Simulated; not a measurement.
The starting structures come from a database of crystals and need not be the phases stable at ambient conditions.

Input:

```xyz
2
Lattice="3.6543 0.0000 0.0000 -1.8271 3.1647 0.0000 1.8271 -1.0549 2.9837" Properties=species:S:1:pos:R:3 pbc="T T T"
Be     0.0000     0.0000     0.0000
Se     0.0000     2.1098     0.7459
```

Space group of this cell: F-43m, zinc blende. The cell is taken as given; by PBEsol its mean pressure is -1.7 GPa.

Method: PBEsol (plane waves, PAW).

The current runs along the normal of the first two printed vectors; no spin-orbit coupling. Scaled by the factor s: all lengths (ions clamped). Meshes 10×10×10 and 12×12 across the current in all rows.

```
s     mean pressure (GPa)  band gap (eV)
----  -------------------  -------------
0.98                  3.2           2.38
1.00                 -1.7           2.51
1.02                 -5.6              ?
```

Take the slope of the band gap against ln s from the two given rows, extrapolate to s = 1.02, and say what the run there gives.

Slope = (2.38 − 2.51) / ln 0.98 = 6.43 eV. The line gives 2.51 + (6.43) × ln 1.02 = 2.64 eV. The run gives 2.63 eV, about 0.01 eV under the line.
